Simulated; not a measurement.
# Effect of uniaxial strain ε_xx = −4.70 % on CaF2

Start from CaF$_{2}$ in the fluorite structure (space group Fm-3m, No. 225; a = 5.511 Å). Axes: x, y, z lie along the cube axes.

Modification: the cell is compressed by 4.70 % along x with no lateral relaxation; the atoms relax in the strained cell.

Calculations: PBE (PAW; 420 eV plane waves; no SOC). k-mesh 10×10×10 (Γ-centred); smearing 0.05 eV (Fermi–Dirac).

| quantity | base | changed | shift |
|---|---|---|---|
| volume per atom | 13.95 Å³ | 13.29 Å³ | -0.66 Å³ |
| shortest interatomic distance | 2.386 Å | 2.350 Å | -0.0368 Å |
| energy relative to the base (free energy F) | 0 meV/atom | +16 meV/atom | +16 meV/atom |
| pressure (mean of the normal stresses, compression positive) | 0.00 GPa | 4.16 GPa | +4.16 GPa |
| band gap | 7.14 eV | 7.18 eV | +0.04 eV |
| gap character | – | indirect, M → Γ | – |
| smallest direct gap | 7.39 eV | 7.40 eV | +0.01 eV |
| electron mass | 0.55 mₑ (at Γ) | 0.56 mₑ (at Γ) | – |
| stress (xx, yy, zz, yz, xz, xy; compression positive) | – | (8.04, 2.23, 2.23, 0.00, 0.00, 0.00) GPa | – |

Final structure:

```
CELL_PARAMETERS angstrom
      0.00000     2.75548     2.75548
      2.62597     0.00000     2.75548
      2.62597     2.75548     0.00000
ATOMIC_POSITIONS crystal
  Ca 0.00000 0.00000 0.00000
  F  0.25000 0.25000 0.25000
  F  0.75000 0.75000 0.75000
```

Cost of the whole job for the changed cell (relaxation, final SCF and bands): around 11 core-seconds (rough).

Masses are band curvatures over ±0.01 Å⁻¹ around the edge. No phonon test of stability was made. Labels are those of the standard path for the cell's own space group.
